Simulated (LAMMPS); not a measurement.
LAMMPS input (classical MD, pair style sw, file CdTeZnSeHgS0.sw):

```
units metal
atom_style atomic
atom_modify map array
boundary p p p
read_data cell.data
replicate 5 5 17
pair_style sw
pair_coeff * * CdTeZnSeHgS0.sw Cd Te Zn Se Hg S
mass 1 112.4140
mass 2 127.6000
mass 3 65.3800
mass 4 78.9710
mass 5 200.5920
mass 6 32.0600
neighbor 1.5 bin
neigh_modify every 1 delay 0 check yes one 6000 page 200000
timestep 0.002
compute xu all property/atom xu yu zu
thermo_style custom step temp pe etotal enthalpy press vol lx ly lz
thermo_modify norm no flush no
thermo 1000
velocity all create 4343.47 4526219 dist gaussian mom yes
fix md0 all npt temp 2171.73 2171.73 0.1 aniso 0 0 1.0
run 2500
unfix md0
fix md0 all npt temp 2171.73 2171.73 0.1 aniso 0 0 1.0
run 4000
unfix md0
change_box all x final 0 30.75078 y final 0 30.75721 z final 0 104.57553 remap units box
region top block INF INF INF INF 52.288 INF units box
group top region top
change_box all z final 0 108.75855 units box  # and the atoms of group top spread over the longer part
set group all image 0 0 0
fix md0 top nvt temp 4230 4230 0.1
run 3000
unfix md0
fix md0 top nvt temp 4230 2171.73 0.1
run 1500
unfix md0
velocity all create 2171.73 4526219 dist gaussian mom yes
fix md0 all npt temp 2171.73 2171.73 0.1 z 0 0 1.0
run 2000
unfix md0
fix md0 all nph z 0 0 1.0
run 30000
unfix md0
change_box all z final 0 115.25799 remap units box
set group all image 0 0 0
velocity all create 1881.63 4526218 dist gaussian mom yes
fix md0 all npt temp 1881.63 1881.63 0.1 z 0 0 1.0
run 15000
unfix md0
change_box all z final 0 115.25799 remap units box
set group all image 0 0 0
velocity all create 1967.16 4526218 dist gaussian mom yes
fix md0 all npt temp 1967.16 1967.16 0.1 z 0 0 1.0
run 15000
unfix md0
change_box all z final 0 115.25799 remap units box
set group all image 0 0 0
velocity all create 2052.69 4526218 dist gaussian mom yes
fix md0 all npt temp 2052.69 2052.69 0.1 z 0 0 1.0
run 15000
unfix md0
change_box all z final 0 115.25799 remap units box
set group all image 0 0 0
velocity all create 2095.45 4526218 dist gaussian mom yes
fix md0 all npt temp 2095.45 2095.45 0.1 z 0 0 1.0
run 15000
unfix md0
change_box all z final 0 115.25799 remap units box
set group all image 0 0 0
velocity all create 2180.98 4526218 dist gaussian mom yes
fix md0 all npt temp 2180.98 2180.98 0.1 z 0 0 1.0
run 15000
unfix md0
change_box all z final 0 115.25799 remap units box
set group all image 0 0 0
velocity all create 2223.74 4526218 dist gaussian mom yes
fix md0 all npt temp 2223.74 2223.74 0.1 z 0 0 1.0
run 15000
unfix md0
velocity all create 1000 4526218 dist gaussian mom yes
fix md0 all npt temp 1000 3470.77 0.1 iso 30000 30000 1.0 drag 2.0
run 1500
unfix md0
fix md0 all npt temp 3470.77 3470.77 0.1 iso 30000 30000 1.0 drag 2.0
run 1000
unfix md0
fix md0 all npt temp 3470.77 3470.77 0.1 iso 30000 30000 1.0
run 3000
unfix md0
fix md0 all npt temp 2138.21 2138.21 0.1 iso 0 0 1.0
run 3000
unfix md0
fix md0 all npt temp 2138.21 2138.21 0.1 iso 0 0 1.0
run 5000
unfix md0
```

cell.data:

```
Cd4Se4

8 atoms
6 atom types

0 6.050000 xlo xhi
0 6.050000 ylo yhi
0 6.050000 zlo zhi

Masses

1 112.4140 # Cd
2 127.6000 # Te
3 65.3800 # Zn
4 78.9710 # Se
5 200.5920 # Hg
6 32.0600 # S

Atoms # atomic

1 1 0.000000 0.000000 0.000000
2 4 1.512500 1.512500 4.537500
3 1 0.000000 3.025000 3.025000
4 4 1.512500 4.537500 1.512500
5 1 3.025000 0.000000 3.025000
6 4 4.537500 1.512500 1.512500
7 1 3.025000 3.025000 0.000000
8 4 4.537500 4.537500 4.537500
```

End of the log (thermodynamic rows thinned):

```
# run of 5000 steps: all npt temp 2138.21 2138.21 0.1 iso 0 0 1.0
   Step         temp           pe       etotal        press          vol           lx           ly           lz
 141550      2118.28     -5723.29     -4792.61      262.808       115441      31.1145       31.121      119.219
 141750      2128.64     -5709.08     -4773.85      788.507       114523      31.0318      31.0383      118.902
 141950      2130.38     -5739.75     -4803.75     -746.879       114703      31.0481      31.0545      118.964
 142150      2156.91     -5731.94     -4784.29      2247.02       114215      31.0039      31.0104      118.795
 142350      2169.39     -5751.32     -4798.19      1450.96       113841        30.97      30.9765      118.665
 142550      2183.14     -5764.76     -4805.58     -198.929       113982      30.9828      30.9893      118.714
 142750      2160.37     -5761.89     -4812.72     -1895.16       114059      30.9898      30.9963      118.741
 142950      2109.58     -5739.92     -4813.06      1720.62       113819      30.9681      30.9745      118.658
 143150      2168.79     -5752.38     -4799.51     -153.107       113432      30.9329      30.9394      118.523
 143350       2157.2     -5760.19     -4812.42     -258.884       113625      30.9505       30.957       118.59
 143550      2115.14     -5777.85     -4848.55       846.81       113010      30.8945       30.901      118.376
 143750      2170.45     -5778.14     -4824.54      1307.18       113622      30.9502      30.9567      118.589
 143950      2161.28     -5742.47     -4792.89     -364.398       115027      31.0773      31.0838      119.076
 144150      2119.12     -5737.59     -4806.54      168.234       114442      31.0245       31.031      118.874
 144350      2169.45     -5752.39     -4799.23     -1024.54       115765      31.1436      31.1501       119.33
 144550       2111.9     -5784.25     -4856.37      645.283       114806      31.0574      31.0639          119
 144750      2135.41     -5764.72     -4826.51      1193.86       115428      31.1133      31.1198      119.214
 144950      2143.51     -5738.92     -4797.16      248.865       115520      31.1216      31.1281      119.246
 145150      2152.07     -5806.76     -4861.24      1408.17       114261      31.0081      31.0146      118.811
 145350      2172.09     -5771.51     -4817.19       470.95       114735      31.0509      31.0574      118.975
 145550      2104.54     -5778.86     -4854.22      382.088       115060      31.0802      31.0867      119.087
 145750      2088.96     -5757.71     -4839.92     -802.403       115105      31.0843      31.0908      119.103
 145950      2115.95     -5806.05      -4876.4      354.321       114534      31.0328      31.0393      118.905
 146150      2086.23      -5779.2     -4862.61     -2255.57       114012      30.9856      30.9921      118.725
 146350       2098.3     -5821.24     -4899.34     -2060.46       113885       30.974      30.9805       118.68
```

```json
{
  "melting_point": "2140 ± 43 K",
  "limit_of_superheating_of_the_perfect_crystal": "2800 K"
}
```
